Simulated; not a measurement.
A calculation on α-phase Li3N returned lattice constant a 3.610 Å, lattice parameter c 3.856 Å, equilibrium volume per atom 10.88 Å³/atom.

For reference: lattice parameter c 3.866 Å (measured, temperature not stated, no zero-point or thermal correction; as tabulated in "Time-of-flight neutron diffraction study of Li3N at high temperature  Sample …).

Q: Which level of theory produced these numbers?
A. PBE
B. PBE-D3(BJ)
C. rVV10
D. r²SCAN

A: D, r²SCAN

The others give: PBE 3.634 Å, 3.865 Å, 11.05 Å³/atom; rVV10 3.629 Å, 3.856 Å, 10.99 Å³/atom; PBE-D3(BJ) 3.555 Å, 3.776 Å, 10.33 Å³/atom.

Unless a cell is named, each level is at its own relaxed cell (PBE 11.05, PBE-D3(BJ) 10.33, r²SCAN 10.88, rVV10 10.99 Å³/atom).

The program's density-functional and Hartree–Fock values are scalar-relativistic unless marked +SOC, with PAW data made under PBE.
